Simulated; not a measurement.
**Effect of pressure 60 GPa on BaTiO3**

The parent structure is BaTiO$_{3}$ (space group P4mm, No. 99; a = 3.972 Å, c = 4.113 Å).

Now apply this change: cell and atoms relaxed at a pressure of 60 GPa.

All numbers come from r2SCAN/PAW, scalar-relativistic without spin-orbit coupling. Settings: 8×8×8 k-points, 0.05 eV Fermi–Dirac smearing.

```json
[
 {"quantity": "density", "base": "5.97 g/cm³", "changed": "7.49 g/cm³", "shift": "+1.52 g/cm³"},
 {"quantity": "space group", "base": "P4mm (No. 99)", "changed": "Pm-3m (No. 221)", "shift": "–"},
 {"quantity": "shortest interatomic distance", "base": "1.821 Å", "changed": "1.863 Å", "shift": "+0.0413 Å"},
 {"quantity": "enthalpy H = E + PV relative to the base's energy", "base": "–", "changed": "+4.25 eV/atom", "shift": "–"},
 {"quantity": "band gap", "base": "2.23 eV", "changed": "2.44 eV", "shift": "+0.21 eV"},
 {"quantity": "gap character", "base": "–", "changed": "direct at Γ", "shift": "–"},
 {"quantity": "hole mass (degenerate bands, along [100])", "base": "–", "changed": "0.30, 0.95, 0.95 mₑ (at Γ)", "shift": "–"}
]
```

Cost of the whole job for the changed cell (relaxation, final SCF and bands): roughly 60 core-seconds.

Load acts through the strain it causes; cell and atoms are relaxed under it. Effective masses come from finite differences of ±0.01 Å⁻¹. Stability against distortions was not tested. No other phases were tried under pressure. The final runs are not spin-polarised. Along this pressure series the structure jumps between pressure 9 GPa and pressure 18 GPa; cells beyond that are another form of it. Labels are those of the standard path for the cell's own space group.
